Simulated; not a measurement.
Step by step: energy of one form of C over another

We look at the energy of one form of C over another. The value is E(A) − E(B), in meV per atom.

A: C (P6₂22), 3 atoms in the cell; this is a structure built by hand that this text hasn't matched to a measured one.
```xyz
3
Lattice="2.5937 0.0000 0.0000 -1.2968 2.2462 0.0000 0.0000 0.0000 2.7871" Properties=species:S:1:pos:R:3 pbc="T T T"
C      1.2968     0.0000     0.0000
C     -0.6484     1.1231     1.8580
C      0.6484     1.1231     0.9290
```

B: C (graphite, P6₃/mmc), 4 atoms in the cell. Conventional cell: a = b = 2.465 Å, c = 6.742 Å, α = β = 90.00°, γ = 120.00°.

The program with PAW potentials; structures come from PBE+D3(BJ) relaxations, nuclei static, no net charge. The program runs with its default PAW set. Other levels take these structures, unless marked own geometry. No phonons were computed, so the higher form may be unstable once its symmetry is let go.

Total energies of the cells in eV, at zero smearing width. They compare only within one column; the weights balance every element.

| cell | atoms | weight | PBE+D3(BJ) | r2SCAN+D4 (own geometry) |
|---|---|---|---|---|
| A: C (P6₂22) | 3 | +4/3 | -749.66718 | -751.39308 |
| B: C (graphite) | 4 | −1 | -1004.33912 | -1006.97076 |

PBE+D3(BJ): 4/3 × (-749.66718) − (-1004.33912) = 4.783 eV; dividing by 4 atoms gives 1196 meV/atom.

r2SCAN+D4 (own geometry): 4/3 × (-751.39308) − (-1006.97076) = 5.113 eV; dividing by 4 atoms gives 1278 meV/atom.

What follows from the PBE+D3(BJ) value: Against the thermal energy at 300 K, k_BT = 25.9 meV, the difference of 1195.7 meV per atom is 46 k_BT. To turn the order at 1000 K, where k_BT = 86.2 meV, the higher one would need 14 k_B per atom more entropy.
